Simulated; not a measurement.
Faces of hexagonal La2O3 in 1x1 cells, as slabs relaxed from ideal cuts; for each face the lowest of the symmetric, stoichiometric cuts and spin starts that were computed. The slabs keep the symmetry of their cuts, except for (11-21), which relaxed to P1, so that its relaxed γ is the mean of two sides that may differ; real faces may buckle, or reconstruct in larger cells. No spin-orbit coupling, no Hubbard U.

These are PBE (plane waves to 420 eV, PAW) values and carry that method's errors.

```json
[
 {"face": "(0001)", "cell area (Å²)": "13.45", "outermost plane spacing of the ideal cut (Å)": "0.66", "γ unrelaxed (J/m²)": "0.64", "γ relaxed (J/m²)": "0.64", "ionisation potential, top face (eV)": "–"},
 {"face": "(10-10)", "cell area (Å²)": "24.38", "outermost plane spacing of the ideal cut (Å)": "1.14", "γ unrelaxed (J/m²)": "2.51", "γ relaxed (J/m²)": "1.30", "ionisation potential, top face (eV)": "4.57"},
 {"face": "(11-20) (like top atoms buckled by 0.5 Å)", "cell area (Å²)": "42.23", "outermost plane spacing of the ideal cut (Å)": "1.97", "γ unrelaxed (J/m²)": "1.33", "γ relaxed (J/m²)": "0.95", "ionisation potential, top face (eV)": "4.29"},
 {"face": "(11-21) (4 La–O bonds formed; 4 La–O bonds broke)", "cell area (Å²)": "44.32", "outermost plane spacing of the ideal cut (Å)": "0.20", "γ unrelaxed (J/m²)": "2.09", "γ relaxed (J/m²)": "?", "ionisation potential, top face (eV)": "?"}
]
```

### Question
Some entries are withheld; supply them.

### Answer

- (11-21) (4 La–O bonds formed; 4 La–O bonds broke), γ relaxed (J/m²): 0.92
- (11-21) (4 La–O bonds formed; 4 La–O bonds broke), ionisation potential, top face (eV): 4.33
